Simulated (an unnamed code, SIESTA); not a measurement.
An unnamed-code input for a self-consistent single point of NaTlO (P6_3mc, 6 atoms in the cell) (DFT, PBEsol with spin-orbit coupling, plane waves, PAW files made with PBE):

Unnamed-code input:
```yaml
# NaTlO
crystal:
  lattice:
    - [3.484390, 0.000000, 0.000000]
    - [-1.742195, 3.017570, 0.000000]
    - [0.000000, 0.000000, 11.394590]
  atoms:
    - { symbol: Na, position: [0.666667, 0.333333, 0.893890] }
    - { symbol: Na, position: [0.333333, 0.666667, 0.393890] }
    - { symbol: Tl, position: [0.333333, 0.666667, 0.115720] }
    - { symbol: Tl, position: [0.666667, 0.333333, 0.615720] }
    - { symbol: O, position: [0.000000, 0.000000, 0.990400] }
    - { symbol: O, position: [0.000000, 0.000000, 0.490400] }
kpoints:
  mp_grid:
    grid: [7, 7, 2]
hamiltonian:
  xc: pbesol
  pseudopotentials:
    paw: { folder: ./paw }
    kind: paw_fr
magnetization:
  noncollinear: true
  spin_orbit: true
scf:
  occupations:
    method: fixed
output:
  forces: true
  eigenvalues: true
  stress: true
```

Problem. Give the SIESTA input for the same structure, mesh, smearing and functional.

Solution. This is the input that was run; spellings and numerical settings could be chosen otherwise.

```
# files in the folder: Na.psml Tl.psml O.psml (PseudoDojo PBEsol fully relativistic)
SystemName  NaTlO
SystemLabel siesta

NumberOfAtoms                6
NumberOfSpecies              3
%block ChemicalSpeciesLabel
  1 11 Na
  2 81 Tl
  3 8 O
%endblock ChemicalSpeciesLabel
LatticeConstant              3.484390 Ang
%block LatticeVectors
     1.000000000    0.000000000    0.000000000
    -0.500000000    0.866025330    0.000000000
     0.000000000    0.000000000    3.270182155
%endblock LatticeVectors
AtomicCoordinatesFormat      ScaledCartesian
%block AtomicCoordinatesAndAtomicSpecies
     0.500000500    0.288674821    2.923183127  1
    -0.000000500    0.577350509    1.288092049  1
    -0.000000500    0.577350509    0.378425479  2
     0.500000500    0.288674821    2.013516557  2
     0.000000000    0.000000000    3.238788407  3
     0.000000000    0.000000000    1.603697329  3
%endblock AtomicCoordinatesAndAtomicSpecies

XC.functional                GGA
XC.authors                   PBEsol
PAO.BasisSize                DZP
PAO.EnergyShift              0.005 Ry
MeshCutoff                   300 Ry
%block kgrid.MonkhorstPack
    7   0   0  0.0
    0   7   0  0.0
    0   0   2  0.0
%endblock kgrid.MonkhorstPack
OccupationFunction           FD
ElectronicTemperature        10 K
Spin                         spin-orbit
%block DM.InitSpin
  1 0.00 0.00 0.00
  2 0.00 0.00 0.00
  3 0.00 0.00 0.00
  4 0.00 0.00 0.00
  5 0.00 0.00 0.00
  6 0.00 0.00 0.00
%endblock DM.InitSpin

MaxSCFIterations             150
SCF.Mixer.Method             Broyden
SCF.Mixer.Weight             0.1
SCF.Mixer.History            8
SCF.DM.Tolerance             1.0E-05
Diag.ParallelOverK           true
WriteForces                  true
```

Basis settings and potentials, where a program has them, do not carry over. This input uses DFT, GGA PBEsol with spin-orbit coupling, numerical atomic orbitals DZP, PseudoDojo PBEsol fully relativistic norm-conserving potentials (rewritten from UPF to PSML).

The starting cell comes from a database of computed structures (which also holds hypothetical and non-ambient phases and stackings), without a prior relaxation at this level.
